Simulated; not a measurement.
A working input for Si2W (I4/mmm, 3 atoms in the cell) (DFT, PBE, plane waves, PAW files):

Input:
```yaml
crystal:
  lattice:
    - [-1.62070600, 1.62070600, 3.93340900]
    - [1.62070600, -1.62070600, 3.93340900]
    - [1.62070600, 1.62070600, -3.93340900]
  atoms:
    - { symbol: Si, position: [0.33499000, 0.33499000, 0.00000000] }
    - { symbol: Si, position: [0.66501000, 0.66501000, 0.00000000] }
    - { symbol: W, position: [0.00000000, 0.00000000, 0.00000000] }
kpoints:
  mp_grid: { grid: [10, 10, 10] }
hamiltonian:
  xc: pbe
  pseudopotentials: { paw: { folder: ./paw }, kind: paw }
scf:
  occupations: { method: methfessel_paxton, width: 0.05 }
output:
  forces: true
  eigenvalues: true
  stress: true
```

The run converged in 6 iterations: free energy E − TS (on the zero of these files) -11658.5517 eV; Fermi level (on the code's own zero) 16.22 eV; pressure -1.43 GPa; largest force (vector length) 0.003 eV/Å. Each of these slips is then made, one at a time:

(1)
```diff
-    - [-1.62070600, 1.62070600, 3.93340900]
-    - [1.62070600, -1.62070600, 3.93340900]
-    - [1.62070600, 1.62070600, -3.93340900]
+    - [-0.85764100, 0.85764100, 2.08147000]
+    - [0.85764100, -0.85764100, 2.08147000]
+    - [0.85764100, 0.85764100, -2.08147000]
```

(2)
```diff
-  occupations: { method: methfessel_paxton, width: 0.05 }
+  occupations: { method: marzari, width: 0.05 }
```

Task: Predict the outcome of each change.

Result: 
(1) Cell lengths in the wrong unit (bohr against Å). The run converged in 8 iterations without an error; against the sound input the free energy rises by 117 eV/atom, the pressure goes from -1.43 to 15100 GPa and the largest force goes from 0.003 to 28.08 eV/Å.

(2) A value that the program does not know. The program stopped before any SCF iteration.
```
Error: YAML parse error: error: line 16 column 26: unknown occupation method `marzari` (expected fermi_dirac | gaussian | methfessel_paxton | cold | fixed | tetrahedron | tetrahedron_uncorrected | explicit)
  --> <input>:16:26
   |
14 |   pseudopotentials: { paw: { folder: ./paw }, kind: paw }
15 | scf:
16 |   occupations: { method: marzari, width [...]
```

The starting cell comes from a database of computed structures (which also holds hypothetical and non-ambient phases and stackings), without a prior relaxation at this level. Its lattice was rescaled by a random factor within 2.5 % of one. Spin polarisation is off. The program's pressure includes its estimate of the finite-basis (Pulay) stress.

Left out of this page: 2 runs of the series outside the window shown, repeating another row's setting, or not comparable; 1 run of the series held back from this collection.
